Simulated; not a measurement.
Step 1 of the relaxation of Pt on the Ru site in hcp Ru, charge 0: positions (Å) and forces (eV/Å). Level of theory: PBE, PAW (plane waves to 420 eV). 4×4×4 shifted k-points, no spin polarisation. The relaxation began from host sites. No random moves were made, so the site's symmetry is held.

```
48
Lattice="8.1642 0.0000 0.0000 0.0000 9.4272 0.0000 0.0000 0.0000 8.5861" Properties=species:S:1:pos:R:3:forces:R:3 pbc="T T T"
Pt     0.0000     1.5707     1.0733    0.0000    0.0042    0.0000
Ru     0.0000     3.1429     3.2198    0.0000    0.1833    0.4728
Ru     1.3607     0.7861     3.2198    0.1840   -0.1146    0.4729
Ru     1.3607     3.9275     1.0733    0.1715    0.3565    0.0000
Ru     0.0000     1.5707     5.3663    0.0000    0.0172    0.0000
Ru     0.0000     3.1429     7.5128    0.0000    0.1833   -0.4728
Ru     1.3607     0.7861     7.5128    0.1840   -0.1146   -0.4729
Ru     1.3607     3.9275     5.3663   -0.0832    0.0151    0.0000
Ru     0.0000     6.2843     1.0733    0.0000    0.0121    0.0000
Ru     0.0000     7.8565     3.2198    0.0000   -0.0468    0.0527
Ru     1.3607     5.4997     3.2198    0.0235   -0.0010    0.0081
Ru     1.3607     8.6411     1.0733    0.2242   -0.3275    0.0000
Ru     0.0000     6.2843     5.3663    0.0000    0.0365    0.0000
Ru     0.0000     7.8565     7.5128    0.0000   -0.0468   -0.0527
Ru     1.3607     5.4997     7.5128    0.0235   -0.0010   -0.0081
Ru     1.3607     8.6411     5.3663    0.0530    0.0724    0.0000
Ru     2.7214     1.5707     1.0733    0.5906    0.0012    0.0000
Ru     2.7214     3.1429     3.2198    0.0457    0.0293    0.0648
Ru     4.0821     0.7861     3.2198    0.0000   -0.0017   -0.0028
Ru     4.0821     3.9275     1.0733    0.0000   -0.0438    0.0000
Ru     2.7214     1.5707     5.3663    0.0009   -0.0554    0.0000
Ru     2.7214     3.1429     7.5128    0.0457    0.0293   -0.0648
Ru     4.0821     0.7861     7.5128    0.0000   -0.0017    0.0028
Ru     4.0821     3.9275     5.3663    0.0000   -0.0699    0.0000
Ru     2.7214     6.2843     1.0733   -0.1376    0.0143    0.0000
Ru     2.7214     7.8565     3.2198   -0.0194   -0.0386   -0.0103
Ru     4.0821     5.4997     3.2198    0.0000    0.0075    0.0155
Ru     4.0821     8.6411     1.0733    0.0000    0.0458    0.0000
Ru     2.7214     6.2843     5.3663   -0.0295    0.0122    0.0000
Ru     2.7214     7.8565     7.5128   -0.0194   -0.0386    0.0103
Ru     4.0821     5.4997     7.5128    0.0000    0.0075   -0.0155
Ru     4.0821     8.6411     5.3663    0.0000    0.0353    0.0000
Ru     5.4428     1.5707     1.0733   -0.5906    0.0012    0.0000
Ru     5.4428     3.1429     3.2198   -0.0457    0.0293    0.0648
Ru     6.8035     0.7861     3.2198   -0.1840   -0.1146    0.4729
Ru     6.8035     3.9275     1.0733   -0.1715    0.3565    0.0000
Ru     5.4428     1.5707     5.3663   -0.0009   -0.0554    0.0000
Ru     5.4428     3.1429     7.5128   -0.0457    0.0293   -0.0648
Ru     6.8035     0.7861     7.5128   -0.1840   -0.1146   -0.4729
Ru     6.8035     3.9275     5.3663    0.0832    0.0151    0.0000
Ru     5.4428     6.2843     1.0733    0.1376    0.0143    0.0000
Ru     5.4428     7.8565     3.2198    0.0194   -0.0386   -0.0103
Ru     6.8035     5.4997     3.2198   -0.0235   -0.0010    0.0081
Ru     6.8035     8.6411     1.0733   -0.2242   -0.3275    0.0000
Ru     5.4428     6.2843     5.3663    0.0295    0.0122    0.0000
Ru     5.4428     7.8565     7.5128    0.0194   -0.0386    0.0103
Ru     6.8035     5.4997     7.5128   -0.0235   -0.0010   -0.0081
Ru     6.8035     8.6411     5.3663   -0.0530    0.0724    0.0000
```

The cell's energy here lies 0.080 eV above the relaxed end, reached after 5 steps.
